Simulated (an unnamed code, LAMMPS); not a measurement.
# Si well of 20 atomic layers along [001] in random Si0.7Ge0.3, interfaces graded over 4 layers

Cell 16.67 × 16.67 × 60.40 Å, Si657Ge135, 792 atoms. Prepared with Tersoff's 1989 multicomponent potential (SiCGe.tersoff) run with LAMMPS: minimisation of the atomic positions in this fixed cell, which is under tension (pressure -3.1 GPa with Tersoff, -1.0 GPa with PBE). 

That structure was relaxed on with PBE, support functions at accuracy medium on the grid of 370 eV in the unnamed code. Basis: localised support functions (accuracy medium) on a full density matrix. k-points: zone centre alone; occupations: Fermi-Dirac, 0.010 eV; spin polarisation not allowed. Spin-orbit coupling is left out.

Problem. What does DFT change in the classical structure?

Solution. The energy falls by 0.3 meV an atom over 2 steps; atoms move by 0.009 Å root mean square, 0.03 Å at most. The cell is kept, and forces of about 0.02 eV/Å remain on some atoms, so this is a short relaxation of positions and not the full change to the PBE minimum.
| quantity | classical minimum | after DFT steps |
|---|---|---|
| 4-fold atoms (%) | 100.0 | 100.0 |
| spread of bond angles (°) | 1.0 | 1.1 |
